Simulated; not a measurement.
The reference is GaSe in the beta-GaS type structure (space group P6_3/mmc, No. 194; layered, stacked along the Cartesian z axis).

```
CELL_PARAMETERS angstrom
      3.75297     0.00000     0.00000
     -1.87649     3.25017     0.00000
      0.00000     0.00000    16.11763
ATOMIC_POSITIONS crystal
  Ga 0.33333 0.66667 0.17456
  Ga 0.66667 0.33333 0.67456
  Ga 0.66667 0.33333 0.82544
  Ga 0.33333 0.66667 0.32544
  Se 0.33333 0.66667 0.60266
  Se 0.66667 0.33333 0.10266
  Se 0.66667 0.33333 0.39734
  Se 0.33333 0.66667 0.89734
```

Cartesian axes are those of the cell as printed.

Levels (PAW, earlier PAW set): r2SCAN+rVV10 (500 eV, no spin-orbit coupling); HSE06 (420 eV, without spin-orbit coupling).

Its gap is 1.47 eV with r2SCAN+rVV10 and 1.89 eV with HSE06.

The change: biaxial strain +1.47 %, plane normal [001], relaxed out of plane (Cartesian); in-plane vectors clamped, the third vector and the atoms free.

With r2SCAN+rVV10 the gap becomes 1.11 eV.

**Question.** If the HSE06 correction stayed the same, what would the HSE06 gap be, and what does the HSE06 run give?

**Answer.** A rigid correction of +0.42 eV gives 1.53 eV. The HSE06 run gives 1.52 eV, so the two effects roughly add.

Single points use the geometry relaxed with r2SCAN+rVV10. Stability against distortions was not tested.
